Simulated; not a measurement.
Base system: a 16-atom supercell of LiBr in the rock salt structure (space group Fm-3m, No. 225) at its relaxed geometry.

```
CELL_PARAMETERS angstrom
      0.00000     5.48001     5.48001
      5.48001     0.00000     5.48001
      5.48001     5.48001     0.00000
ATOMIC_POSITIONS crystal
  Br 0.00000 0.00000 0.00000
  Br 0.00000 0.00000 0.50000
  Br 0.00000 0.50000 0.00000
  Br 0.00000 0.50000 0.50000
  Br 0.50000 0.00000 0.00000
  Br 0.50000 0.00000 0.50000
  Br 0.50000 0.50000 0.00000
  Br 0.50000 0.50000 0.50000
  Li 0.25000 0.25000 0.25000
  Li 0.25000 0.25000 0.75000
  Li 0.25000 0.75000 0.25000
  Li 0.25000 0.75000 0.75000
  Li 0.75000 0.25000 0.25000
  Li 0.75000 0.25000 0.75000
  Li 0.75000 0.75000 0.25000
  Li 0.75000 0.75000 0.75000
```

Level of theory: r2SCAN/PAW, no SOC.

For the base:

```
Quantity    Value
--------  -------
Pressure  0.0 GPa
```

Perturbation: a neutral Br interstitial (started 2.14 Å from the nearest host atom), atoms relaxed at fixed cell, starting from a slightly rattled geometry.

**Question.** What does the calculation give for the largest displacement of a host atom from its site in the perfect cell, final site of the added atom and pressure after the change?

**Answer.** The largest displacement of a host atom from its site in the perfect cell amounts to 1.22 Å; the final site of the added atom is 4 Li at 2.35–3.20 Å and 2 Br at 2.63–2.66 Å; the pressure goes from zero to 6.7 GPa.

Other magnetic orders, which the real material may have, were not ruled out. The cell is small, so the values are those of an ordered compound at a high defect concentration; dilute-limit values will differ. A case with no gap was solved on a k-mesh chosen for an insulator, which is coarse for it. The defect cell is spin-polarised and ends with 0.5 μB, a fractional moment that hangs on the mesh and smearing.
